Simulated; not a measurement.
Partial pair distribution functions of a relaxed model of amorphous Si18O47B4P2, broadened by 0.06 Å; density 2.15 g/cm³. These are PBE, scalar-relativistic without spin-orbit coupling (plane waves to 420 eV, PAW) values and carry that method's errors.

A CHGNet melt-quench gave the starting glass, which DFT then relaxed. O atoms were pushed apart under 1.9 Å during the dynamics, to hinder bonds among them. The hot cell started wider than the set density and was brought back towards it in steps. It is the lowest in DFT energy of 2 quenches. It is a model cell: composition and starting density were chosen by hand, and all elements were melted together. No dispersion term was used. Its density started from a set value of 2.15 and ended at 2.15 g/cm³. The simulated quench (nominally 320 K/ps over its main leg) is rapid and tends to freeze in more defects than a deposited or slowly cooled glass has. A cell of this size samples the disorder only roughly. The volume was held where the preparation left it, at a PBE pressure of 0.3 GPa. Stress components on the final sampling reach 2.5 GPa.

```json
[
 {"r (Å)": "1.10", "g Si-O": "0.00", "g O-B": "0.00", "g Si-Si": "0.00", "g O-O": "0.00"},
 {"r (Å)": "1.20", "g Si-O": "0.00", "g O-B": "0.46", "g Si-Si": "0.00", "g O-O": "0.00"},
 {"r (Å)": "1.30", "g Si-O": "0.00", "g O-B": "10.04", "g Si-Si": "0.00", "g O-O": "0.00"},
 {"r (Å)": "1.40", "g Si-O": "0.02", "g O-B": "16.01", "g Si-Si": "0.00", "g O-O": "0.00"},
 {"r (Å)": "1.50", "g Si-O": "1.76", "g O-B": "1.92", "g Si-Si": "0.00", "g O-O": "0.00"},
 {"r (Å)": "1.60", "g Si-O": "15.04", "g O-B": "0.02", "g Si-Si": "0.00", "g O-O": "0.00"},
 {"r (Å)": "1.70", "g Si-O": "9.42", "g O-B": "0.00", "g Si-Si": "0.00", "g O-O": "0.00"},
 {"r (Å)": "1.80", "g Si-O": "0.43", "g O-B": "0.00", "g Si-Si": "0.00", "g O-O": "0.00"},
 {"r (Å)": "1.90", "g Si-O": "0.00", "g O-B": "0.00", "g Si-Si": "0.00", "g O-O": "0.00"},
 {"r (Å)": "2.00", "g Si-O": "0.00", "g O-B": "0.00", "g Si-Si": "0.00", "g O-O": "0.00"},
 {"r (Å)": "2.10", "g Si-O": "0.00", "g O-B": "0.00", "g Si-Si": "0.00", "g O-O": "0.00"},
 {"r (Å)": "2.20", "g Si-O": "0.00", "g O-B": "0.00", "g Si-Si": "0.00", "g O-O": "0.05"},
 {"r (Å)": "2.30", "g Si-O": "0.00", "g O-B": "0.00", "g Si-Si": "0.00", "g O-O": "0.54"},
 {"r (Å)": "2.40", "g Si-O": "0.00", "g O-B": "0.00", "g Si-Si": "0.00", "g O-O": "1.09"},
 {"r (Å)": "2.50", "g Si-O": "0.00", "g O-B": "0.00", "g Si-Si": "0.00", "g O-O": "1.98"},
 {"r (Å)": "2.60", "g Si-O": "0.00", "g O-B": "0.00", "g Si-Si": "0.00", "g O-O": "4.62"},
 {"r (Å)": "2.70", "g Si-O": "0.01", "g O-B": "0.05", "g Si-Si": "0.12", "g O-O": "4.41"},
 {"r (Å)": "2.80", "g Si-O": "0.13", "g O-B": "0.60", "g Si-Si": "1.14", "g O-O": "1.82"},
 {"r (Å)": "2.90", "g Si-O": "0.24", "g O-B": "1.07", "g Si-Si": "3.03", "g O-O": "0.63"},
 {"r (Å)": "3.00", "g Si-O": "0.29", "g O-B": "0.89", "g Si-Si": "4.65", "g O-O": "0.45"},
 {"r (Å)": "3.10", "g Si-O": "0.43", "g O-B": "1.19", "g Si-Si": "4.64", "g O-O": "0.39"},
 {"r (Å)": "3.20", "g Si-O": "0.59", "g O-B": "1.71", "g Si-Si": "1.98", "g O-O": "0.42"},
 {"r (Å)": "3.30", "g Si-O": "0.91", "g O-B": "1.32", "g Si-Si": "0.22", "g O-O": "0.66"},
 {"r (Å)": "3.40", "g Si-O": "1.05", "g O-B": "0.98", "g Si-Si": "0.00", "g O-O": "0.66"},
 {"r (Å)": "3.50", "g Si-O": "0.82", "g O-B": "0.40", "g Si-Si": "0.00", "g O-O": "0.58"},
 {"r (Å)": "3.60", "g Si-O": "1.05", "g O-B": "1.03", "g Si-Si": "0.04", "g O-O": "0.61"},
 {"r (Å)": "3.70", "g Si-O": "1.31", "g O-B": "1.53", "g Si-Si": "0.24", "g O-O": "0.72"},
 {"r (Å)": "3.80", "g Si-O": "1.72", "g O-B": "1.48", "g Si-Si": "0.18", "g O-O": "0.78"},
 {"r (Å)": "3.90", "g Si-O": "1.91", "g O-B": "1.85", "g Si-Si": "0.67", "g O-O": "0.58"},
 {"r (Å)": "4.00", "g Si-O": "1.84", "g O-B": "1.40", "g Si-Si": "0.53", "g O-O": "0.78"},
 {"r (Å)": "4.10", "g Si-O": "1.49", "g O-B": "0.75", "g Si-Si": "0.07", "g O-O": "0.83"},
 {"r (Å)": "4.20", "g Si-O": "1.54", "g O-B": "0.64", "g Si-Si": "0.41", "g O-O": "0.60"},
 {"r (Å)": "4.30", "g Si-O": "1.43", "g O-B": "0.93", "g Si-Si": "0.62", "g O-O": "0.62"},
 {"r (Å)": "4.40", "g Si-O": "0.95", "g O-B": "0.60", "g Si-Si": "0.49", "g O-O": "0.98"},
 {"r (Å)": "4.50", "g Si-O": "0.70", "g O-B": "0.48", "g Si-Si": "1.03", "g O-O": "1.12"},
 {"r (Å)": "4.60", "g Si-O": "0.48", "g O-B": "0.80", "g Si-Si": "0.96", "g O-O": "1.08"},
 {"r (Å)": "4.70", "g Si-O": "0.47", "g O-B": "0.87", "g Si-Si": "1.15", "g O-O": "1.31"},
 {"r (Å)": "4.80", "g Si-O": "0.52", "g O-B": "1.01", "g Si-Si": "1.23", "g O-O": "1.54"},
 {"r (Å)": "4.90", "g Si-O": "0.76", "g O-B": "1.20", "g Si-Si": "1.08", "g O-O": "1.48"},
 {"r (Å)": "5.00", "g Si-O": "0.75", "g O-B": "0.88", "g Si-Si": "1.27", "g O-O": "1.41"},
 {"r (Å)": "5.10", "g Si-O": "0.76", "g O-B": "0.98", "g Si-Si": "1.50", "g O-O": "1.35"}
]
```

Within 1.90 Å each Si has 4.00 O neighbours on average.
